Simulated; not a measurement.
The reference is CdI2 in the CdI2 type structure (space group P-3m1, No. 164; a = 4.247 Å, c = 6.896 Å; layered, stacked along the Cartesian z axis).

Levels (PAW): r2SCAN+rVV10 (500 eV, no spin-orbit coupling); HSE06+SOC (420 eV, with spin-orbit coupling).

The geometry is relaxed with r2SCAN+rVV10.

r2SCAN+rVV10 band gap: 2.76 eV

Q: How does going to HSE06+SOC change the band gap?

A: The band gap grows by 0.19 eV to 2.95 eV.

Single points use the geometry relaxed with r2SCAN+rVV10. The hybrid gap comes from the SCF mesh plus the semilocal run's edge points and a few special points and is an upper bound. Differences between runs with and without spin-orbit coupling are approximate. With I present, leaving out spin-orbit coupling can change the band edges. Whether these cells are dynamically stable was not tested.
